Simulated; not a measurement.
# SiC, pressure series

Take SiC (space group P6_3mc, No. 186; a = 3.078 Å, c = 10.076 Å) as the base.

Cell and atoms are relaxed at each pressure.

Computed with PBEsol, without spin-orbit coupling, earlier PAW set.

Notes on the quantities. enthalpy: H = E + PV relative to the base's energy.

```json
[
 {"variant": "base", "enthalpy": "–", "volume per atom": "10.33 Å³", "band gap": "2.12 eV"},
 {"variant": "pressure −2 GPa", "enthalpy": "-0.13 eV/atom", "volume per atom": "10.43 Å³", "band gap": "2.12 eV"},
 {"variant": "pressure −1 GPa", "enthalpy": "-0.06 eV/atom", "volume per atom": "10.38 Å³", "band gap": "2.12 eV"},
 {"variant": "pressure 1.8 GPa", "enthalpy": "+0.12 eV/atom", "volume per atom": "[?]", "band gap": "2.12 eV"},
 {"variant": "pressure 4.2 GPa", "enthalpy": "+0.27 eV/atom", "volume per atom": "10.15 Å³", "band gap": "2.12 eV"},
 {"variant": "pressure 9 GPa", "enthalpy": "+0.57 eV/atom", "volume per atom": "9.95 Å³", "band gap": "2.13 eV"},
 {"variant": "pressure 18 GPa", "enthalpy": "+1.12 eV/atom", "volume per atom": "[?]", "band gap": "2.13 eV"},
 {"variant": "pressure 30 GPa", "enthalpy": "+1.83 eV/atom", "volume per atom": "9.27 Å³", "band gap": "2.13 eV"},
 {"variant": "pressure 45 GPa", "enthalpy": "+2.68 eV/atom", "volume per atom": "8.88 Å³", "band gap": "2.14 eV"},
 {"variant": "pressure 60 GPa", "enthalpy": "+3.49 eV/atom", "volume per atom": "8.56 Å³", "band gap": "2.14 eV"}
]
```

Problem. What belongs in the blanks?

Solution. 
- pressure 1.8 GPa, volume per atom: 10.25 Å³
- pressure 18 GPa, volume per atom: 9.63 Å³

Load acts through the strain it causes; cell and atoms are relaxed under it. No phonon test of stability was made. Competing high-pressure phases were not computed.
